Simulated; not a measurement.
KNbO3: pressure series

Start from KNbO$_{3}$ (space group P4mm, No. 99; a = 3.9695 Å, c = 4.0668 Å).

Cell and atoms are relaxed at each pressure.

Levels (PAW): PBEsol (420 eV, spin-orbit coupling left out); r2SCAN (500 eV, no spin-orbit coupling); HSE06 (420 eV, spin-orbit coupling left out).

Band gaps by level, all at the geometries relaxed with PBEsol:

| case | PBEsol | r2SCAN | HSE06 |
|---|---|---|---|
| base | 1.57 eV | 2.01 eV | 2.91 eV |
| pressure −2 GPa | 1.56 eV | 2.00 eV | 2.89 eV |
| pressure 0.3 GPa | 1.57 eV | 2.01 eV | 2.91 eV |
| pressure 0.7 GPa | 1.57 eV | 2.02 eV | 2.91 eV |
| pressure 1.5 GPa | 1.58 eV | 2.02 eV | 2.92 eV |
| pressure 3 GPa | 1.58 eV | 2.03 eV | 2.93 eV |
| pressure 5 GPa | 1.60 eV | 2.05 eV | 2.95 eV |
| pressure 10 GPa | 1.63 eV | 2.09 eV | 3.00 eV |

Single points use the geometry relaxed with PBEsol. HSE06 was sampled on its mesh, a few special points and the semilocal edge points, so its gap is an upper bound. Load acts through the strain it causes; cell and atoms are relaxed under it. No phonon test of stability was made. Competing high-pressure phases were not computed. This is not the structure that KNbO3 has at room temperature and ambient pressure.
